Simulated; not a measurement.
Step 8 of a relaxation of a melt-quenched model of amorphous Hf$_{18}$O$_{36}$C. It is a model cell: composition and starting density were chosen by hand, and all elements were melted together.

```yaml
crystal:
  lattice:
    - [9.04523, 0.03975, 0.17583]
    - [0.03975, 8.63249, 0.10735]
    - [0.17583, 0.10735, 9.12352]
  atoms:
    - { symbol: Hf, position: [0.64767, 0.46466, 0.69055] }
    - { symbol: Hf, position: [0.17907, 0.73808, 0.00292] }
    - { symbol: Hf, position: [0.87457, 0.79322, 0.72506] }
    - { symbol: Hf, position: [0.06118, 0.11132, 0.73534] }
    - { symbol: Hf, position: [0.64338, 0.81675, 0.10041] }
    - { symbol: Hf, position: [0.46919, 0.77642, 0.78095] }
    - { symbol: Hf, position: [0.44239, 0.57295, 0.41173] }
    - { symbol: Hf, position: [0.83392, 0.38254, 0.32584] }
    - { symbol: Hf, position: [0.67906, 0.09371, 0.83084] }
    - { symbol: Hf, position: [0.56622, 0.42096, 0.06697] }
    - { symbol: Hf, position: [0.06757, 0.78728, 0.40594] }
    - { symbol: Hf, position: [0.27433, 0.42599, 0.81339] }
    - { symbol: Hf, position: [0.42808, 0.20846, 0.54758] }
    - { symbol: Hf, position: [0.99922, 0.05638, 0.12312] }
    - { symbol: Hf, position: [0.91475, 0.47709, 0.94689] }
    - { symbol: Hf, position: [0.17322, 0.38257, 0.23940] }
    - { symbol: Hf, position: [0.36124, 0.06719, 0.00115] }
    - { symbol: Hf, position: [0.68405, 0.89213, 0.43755] }
    - { symbol: O, position: [0.75199, 0.97717, 0.63927] }
    - { symbol: O, position: [0.67004, 0.47032, 0.46474] }
    - { symbol: O, position: [0.52646, 0.56121, 0.86525] }
    - { symbol: O, position: [0.39698, 0.51752, 0.19182] }
    - { symbol: O, position: [0.89411, 0.05608, 0.89842] }
    - { symbol: O, position: [0.20897, 0.15995, 0.15322] }
    - { symbol: O, position: [0.40222, 0.29783, 0.94963] }
    - { symbol: O, position: [0.26564, 0.67204, 0.79762] }
    - { symbol: O, position: [0.56567, 0.74778, 0.30157] }
    - { symbol: O, position: [0.72667, 0.33234, 0.89493] }
    - { symbol: O, position: [0.56456, 0.72269, 0.58914] }
    - { symbol: O, position: [0.65846, 0.30559, 0.22279] }
    - { symbol: O, position: [0.98562, 0.20811, 0.55638] }
    - { symbol: O, position: [0.01482, 0.04304, 0.36179] }
    - { symbol: O, position: [0.86569, 0.74797, 0.49799] }
    - { symbol: O, position: [0.41603, 0.45471, 0.62718] }
    - { symbol: O, position: [0.50872, 0.03156, 0.44183] }
    - { symbol: O, position: [0.06038, 0.34631, 0.82212] }
    - { symbol: O, position: [0.32469, 0.34222, 0.39772] }
    - { symbol: O, position: [0.02688, 0.54269, 0.32473] }
    - { symbol: O, position: [0.97528, 0.71289, 0.92094] }
    - { symbol: O, position: [0.68166, 0.82880, 0.87131] }
    - { symbol: O, position: [0.58215, 0.05391, 0.04279] }
    - { symbol: O, position: [0.84366, 0.55799, 0.73717] }
    - { symbol: O, position: [0.40036, 0.82191, 0.02619] }
    - { symbol: O, position: [0.45491, 0.01132, 0.78829] }
    - { symbol: O, position: [0.15737, 0.98445, 0.93755] }
    - { symbol: O, position: [0.79270, 0.92744, 0.21621] }
    - { symbol: O, position: [0.73504, 0.58488, 0.08053] }
    - { symbol: O, position: [0.95041, 0.30465, 0.12423] }
    - { symbol: O, position: [0.15848, 0.50352, 0.02890] }
    - { symbol: O, position: [0.26540, 0.20344, 0.69984] }
    - { symbol: O, position: [0.61413, 0.23825, 0.66194] }
    - { symbol: O, position: [0.09320, 0.83858, 0.18689] }
    - { symbol: O, position: [0.26433, 0.70102, 0.44946] }
    - { symbol: O, position: [0.06511, 0.89596, 0.64325] }
    - { symbol: C, position: [0.97077, 0.19566, 0.41305] }
```

Method: PBE, scalar-relativistic without spin-orbit coupling (plane waves to 420 eV, PAW). Sampling: the zone centre alone; Fermi-Dirac width 0.02 eV; no spin polarisation.

**Question.** Give the forces on the atoms.

**Answer.** 
```
atom     Fx     Fy     Fz
----  -----  -----  -----
Hf1   -0.02   0.03   0.06
Hf2    0.00  -0.03   0.04
Hf3   -0.02  -0.04   0.06
Hf4    0.05  -0.01   0.28
Hf5    0.02   0.01   0.02
Hf6   -0.02  -0.02   0.02
Hf7   -0.05   0.05   0.02
Hf8    0.04  -0.04  -0.10
Hf9    0.08   0.04   0.02
Hf10   0.00  -0.02   0.00
Hf11   0.07   0.14   0.07
Hf12   0.00   0.03  -0.02
Hf13  -0.01   0.00  -0.01
Hf14   0.05   0.07   0.04
Hf15   0.03  -0.09   0.02
Hf16   0.08   0.01  -0.07
Hf17   0.01   0.04   0.01
Hf18   0.01   0.02   0.01
O19    0.01   0.01  -0.01
O20   -0.03   0.01   0.01
O21   -0.03  -0.01   0.03
O22    0.03  -0.01  -0.01
O23   -0.03  -0.01  -0.01
O24   -0.03  -0.05   0.05
O25   -0.01  -0.03   0.03
O26   -0.02  -0.01  -0.01
O27    0.01   0.00  -0.02
O28   -0.02  -0.02   0.00
O29    0.02   0.00  -0.01
O30   -0.05  -0.02  -0.02
O31    0.12   0.19   0.78
O32   -0.10   0.25  -0.12
O33    0.01  -0.06  -0.02
O34    0.00   0.00  -0.02
O35   -0.02   0.01   0.00
O36   -0.01   0.00  -0.03
O37    0.01   0.00   0.00
O38   -0.06  -0.07  -0.02
O39   -0.02   0.02  -0.02
O40   -0.01  -0.01  -0.01
O41    0.00  -0.01   0.03
O42   -0.01   0.04  -0.01
O43    0.00  -0.01   0.00
O44    0.00   0.00  -0.01
O45    0.00  -0.01  -0.02
O46   -0.01   0.00   0.00
O47   -0.02   0.05   0.02
O48   -0.01   0.02   0.08
O49    0.01   0.04  -0.01
O50   -0.01  -0.01   0.01
O51   -0.01  -0.01  -0.01
O52   -0.01  -0.05  -0.01
O53    0.00  -0.01  -0.01
O54    0.03   0.00  -0.03
C55   -0.11  -0.39  -1.03
```
(forces in eV/Å)
